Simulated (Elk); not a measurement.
Convergence study of the k-point mesh at a smearing width of 0.02 eV for Sn (Im-3m, 1 atom in the cell)

```yaml
crystal:
  lattice:
    - [-1.88897, 1.88897, 1.88897]
    - [1.88897, -1.88897, 1.88897]
    - [1.88897, 1.88897, -1.88897]
  atoms:
    - { symbol: Sn, position: [0.00000, 0.00000, 0.00000] }
```

Method of the run: LDA (PW92), all-electron FP-LAPW, Elk's shipped species files, APW+lo basis with extra local orbitals (Elk 10.2.4).

Base settings: xctype = 3; rgkmax = 8; stype = 3; swidth = 0.00367493 Ha; ngridk = 12 12 12; gmaxvr = 14 1/bohr; nxlo = 2; lorbcnd = true; lmaxi = 2.

In this ladder: swidth = 0.000734986 Ha.

Only quantities that move along the ladder and can be compared are tabulated.

The starting cell comes from a database of computed structures (which also holds hypothetical and non-ambient phases and stackings), without a prior relaxation at this level. Its lattice was rescaled by up to half a per cent. Values depend on the basis (sphere radii, cutoffs, local orbitals), which need not be converged.

Steps (ngridk): 4 4 4; 5 5 5; 6 6 6; 8 8 8; 9 9 9; 11 11 11; 13 13 13; 16 16 16; 24 24 24; 29 29 29.

Problem. What is the coarsest ngridk that holds the free energy within 2 meV/atom of the last step, with all finer ones?

Solution. 24 24 24; the step before is off by 2.2 meV/atom.

```csv
ngridk,free energy less the last step's (meV/atom)
4 4 4,116.66
5 5 5,236.82
6 6 6,-26.72
8 8 8,16.21
9 9 9,-6.74
11 11 11,4.75
13 13 13,2.47
16 16 16,2.21
24 24 24,-0.51
29 29 29,0.00
```

Two neighbours can agree and both be off: 13 13 13 and 16 16 16 nearly agree in the free energy, yet lie 2.47 and 2.21 meV/atom from the last step.
